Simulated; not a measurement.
Cost and result by functional for the adsorption energy of NH3 on the 1x1 (111) surface of fcc Ag, one in a 2x2 cell, started at the site 'bridge Ag-Ag (span 2.9 Å)', in the program (plane waves, PAW). Single points on the PBE structure, on one kind of machine; costs are rough ratios of the slab run's core time (references not counted) to the cheapest single point. r2SCAN's cost holds its higher cutoff (500 against 420 eV). Differences are taken against r2SCAN for comparison alone: no measured value is at hand, so the table doesn't rank accuracy.

Model: 20-atom slab, 7.1 Å thick at the start under the adsorbate (thin: gaps and levels are the slab's own), 6x6x1 mesh, Fermi-Dirac 0.1 eV, dipole correction, 8 atoms held, the rest relaxed; no symmetry held; no spin, no spin-orbit, no U, no dispersion correction. At the end it is bonded to Ag. In PBE it is, or lies within 0.03 eV of, the lowest of the starts that converged. These notes are the PBE run's. Adsorption energies are against NH3(g). A negative adsorption energy means that the adsorbate is more stable on the surface than in its reference.

```tsv
functional	relative cost	adsorption energy (eV)	less r2SCAN (eV)
RPBE	1	0.01	0.32
r2SCAN	2	-0.31	0.00
PBE (the relaxed run's value)	–	-0.19	0.12
```

The values span 0.32 eV, while the single points' costs differ by a factor of roughly 2. Differences are of unrounded values.

The program is a quantum-chemistry and plane-wave code.
